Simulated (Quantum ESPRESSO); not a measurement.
Quantum ESPRESSO is run on MoWSe4 (Cm, 6 atoms in the cell: a bilayer of one MoSe2 and one WSe2 sheet, with vacuum along c), and the run fails. The aim is a self-consistent single point with DFT, PBEsol, plane waves, GBRV 1.5 ultrasoft (PBESOL) pseudopotentials.

Cell that was meant: a = 3.3192 Å, b = 3.3192 Å, c = 22.7668 Å, α = 90.01°, β = 90.01°, γ = 60.01°.

Part of the input:

```fortran
 ecutrho = 320,
 occupations = 'fixed',
 nbnd = 30,
 celldm(1) = 6.272444,
/
&ELECTRONS
 conv_thr = 1.0d-10,
```

The program printed (abridged):

```
 %%%%%%%%%%%%%%%%%%%%%%%%%%%%%%%%%%%%%%%%%%%%%%%%%%%%%%%%%%%%%%%%%%%%%%%%%%%%%%
     Error in routine cell_base_init (2):
     lattice parameter specified twice
 %%%%%%%%%%%%%%%%%%%%%%%%%%%%%%%%%%%%%%%%%%%%%%%%%%%%%%%%%%%%%%%%%%%%%%%%%%%%%%

     stopping ...
```

Q: From the messages shown, name the fault and mend the input.

A: The fault is the cell or its scale given twice. Two definitions of the lattice conflict. To fix it, keep one definition. The program stopped before any SCF iteration.

An input that runs soundly differs in these lines (not the only fix; some lines may just follow from the change or write a value another way):
```diff
- celldm(1) = 6.272444,
```

With that input, the run converged in 23 iterations: free energy E − TS -6420.2325 eV; top of the valence band (on the code's own zero) 3.54 eV; gap on the 5×5×1 k-point mesh 1.41 eV (the mesh misses the point K, so the full bands may have a smaller gap); pressure -1.93 GPa (averaged over the cell with its vacuum, so not a bulk pressure); largest force (vector length) 0.143 eV/Å (DFT, PBEsol, plane waves, GBRV 1.5 ultrasoft (PBESOL) pseudopotentials).

On the sound input: the starting cell comes from a database of computed structures (which also holds hypothetical and non-ambient phases and stackings), without a prior relaxation at this level. Spin-orbit coupling is off.
